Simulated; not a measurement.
We look at the energy of the reaction as written. Reaction: 1/3 C6H6 (gas) → cell A. A negative value means that the right-hand side lies lower.

Cell A: a sheet of composition C2H2 laid out as a (111) plane of C (diamond, Fd-3m), 4 atoms, hexagonal cell of 2.53 Å (5.5 Å²), symmetry P-3m1, 2.7 Å thick under 16 Å of vacuum, in-plane vectors held at the crystal's; planes from bottom to top: H | C × 2 | H; added, foreign or displaced atoms, above the top plane and below the bottom plane: two times H bound to 1 C at 1.11 Å; a model cell; spin state with PBE: run without spin, k-point mesh 13×13×1.
```xyz
4
Lattice="2.5255 0.0000 0.0000 -1.2627 2.1871 0.0000 0.0000 0.0000 18.6647" Properties=species:S:1:pos:R:3 pbc="T T T"
C      0.0000     1.4581     9.5623
C      1.2627     0.7290     9.1023
H      0.0000     1.4581    10.6718
H      1.2627     0.7290     7.9929
```

Reference: an isolated C6H6 molecule (singlet) in a box of 15 × 16 × 12 Å.
```xyz
12

C      0.0000     1.3968     0.0000
C      1.2097     0.6984     0.0000
C      1.2097    -0.6984     0.0000
C      0.0000    -1.3968     0.0000
C     -1.2097    -0.6984     0.0000
C     -1.2097     0.6984     0.0000
H      0.0000     2.4874     0.0000
H      2.1542     1.2437     0.0000
H      2.1542    -1.2437     0.0000
H      0.0000    -2.4874     0.0000
H     -2.1542    -1.2437     0.0000
H     -2.1542     1.2437     0.0000
```

All numbers come from an electronic-structure code, plane waves with PAW, the program's default PAW set, cutoff 420 eV, 500 eV for r2SCAN. The structures are at rest with PBE, within the held lattices; other levels are single points on them. HSE06 runs on coarser k-point meshes, mended by the PBE difference between the two meshes. Neutral cells; Fermi-Dirac smearing of at most 0.05 eV in the solids, energies taken to zero width. The lattices are those relaxed with PBE or held as stated, so at other levels the solids can be strained, which adds to the spread. A dispersion term (D3(BJ), or D4 for r2SCAN) was computed beside these levels and is taken off wherever the name lacks it. No zero-point or thermal terms. Cells are local rest points, mostly with their start's symmetry. No correction for cell size. Cell A has symmetry P-3m1 and got no random move, so less symmetric positions, which may lie lower, weren't tried.

Problem. What value does HSE06 give?

Solution. -0.43 eV, for 1/3 C6H6 (gas) → cell A.

Problem. List the value at the remaining levels and say how far they part.

Solution. 
```
Method  value (eV)  less HSE06
------  ----------  ----------
PBE          -0.28        0.15
r2SCAN       -0.40        0.03
```

The levels span 0.15 eV, from HSE06 (-0.43) to PBE (-0.28).
